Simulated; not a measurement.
Start of a relaxation of Co, three planes-slab on hcp Re, six planes-slab (a run towards one local minimum of the spacing) (facing atoms over hollows or bridges; layers strained to one cell; started ferromagnetic):

```xyz
9
Lattice="2.7427 0.0000 0.0000 -1.3714 2.3753 0.0000 0.0000 0.0000 35.2900" Properties=species:S:1:pos:R:3 pbc="T T T"
Re     0.0000     1.5835     9.0000
Re     1.3714     0.7917    11.2080
Re     0.0000     1.5835    13.4160
Re     1.3714     0.7917    15.6240
Re     0.0000     1.5835    17.8320
Re     1.3714     0.7917    20.0400
Co     0.0000     1.5835    22.2900
Co     1.3714     0.7917    24.2900
Co     0.0000     1.5835    26.2900
```
Starting moments (μB, in the order of the record's atoms Re Re Re Re Re Re Co Co Co): 0.0 0.0 0.0 0.0 0.0 0.0 1.7 1.7 1.7.

Computed with PBE+D3(BJ) (plane waves to 420 eV, PAW). Scalar-relativistic, without spin–orbit coupling. Its k-point mesh 18×18×1, Fermi–Dirac width 0.05 eV. A dipole correction is on.

Held fixed: the whole cell; x and y of atoms 8, 9 are held; free forces relaxed under 0.012 eV/Å.

Problem. What does it relax into, and how much energy is released?

Solution. The energy falls by 0.397 eV, and the end has space group P3m1, which the start had and the run cannot lower; the largest move of an atom within the cell is 0.388 Å (Co9).

```xyz
9
Lattice="2.7427 0.0000 0.0000 -1.3714 2.3753 0.0000 0.0000 0.0000 35.2900" Properties=species:S:1:pos:R:3 pbc="T T T"
Re     0.0000     1.5835     9.1044
Re     1.3714     0.7918    11.2262
Re     0.0000     1.5835    13.5249
Re     1.3714     0.7918    15.7247
Re     0.0000     1.5835    17.9863
Re     1.3714     0.7918    20.1929
Co     0.0000     1.5835    22.2171
Co     1.3714     0.7918    24.1121
Co     0.0000     1.5835    25.9015
```
Starting moments (μB, in the order of the record's atoms Re Re Re Re Re Re Co Co Co): 0.0 0.0 0.0 0.0 0.0 0.0 1.7 1.7 1.7.
